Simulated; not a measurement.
A geometry from early in the relaxation of the (111) surface of silicon, Ge on the surface atoms and those under them, H on every dangling bond (bottom of the slab: built like the top, H on every dangling bond, free).

```
CELL_PARAMETERS angstrom
      3.86787     0.00000     0.00000
     -1.93394     3.34968     0.00000
      0.00000     0.00000    29.50000
ATOMIC_POSITIONS crystal
  Si 0.00000 0.00000 0.32583
  Si 0.33333 0.66667 0.35143
  Si 0.33333 0.66667 0.43157
  Si 0.66667 0.33333 0.45833
  Si 0.66667 0.33333 0.53862
  Si 0.00000 0.00000 0.56533
  Ge 0.00000 0.00000 0.64688
  Ge 0.33333 0.66667 0.67714
  H  0.00000 0.00000 0.27511
  H  0.33333 0.66667 0.72990
```

Model: 10-atom slab, 13.3 Å thick at the start with caps and adatoms (thin: gaps and levels are the slab's own), 9x9x1 mesh, Fermi-Dirac 0.025 eV, dipole correction, one frame; symmetry of the start imposed; no spin, no spin-orbit, no U.

Problem. Which of the free atoms feel forces over three tenths of the largest in PBE, and what are they? Held atoms (counted from 1): 4, 5.

Solution. 

```
atom  Fx (eV/Å)    Fy     Fz
----  ---------  ----  -----
Ge7        0.00  0.00   0.17
H9         0.00  0.00  -0.14
Si1        0.00  0.00   0.09
Ge8        0.00  0.00  -0.09
H10        0.00  0.00  -0.08
```
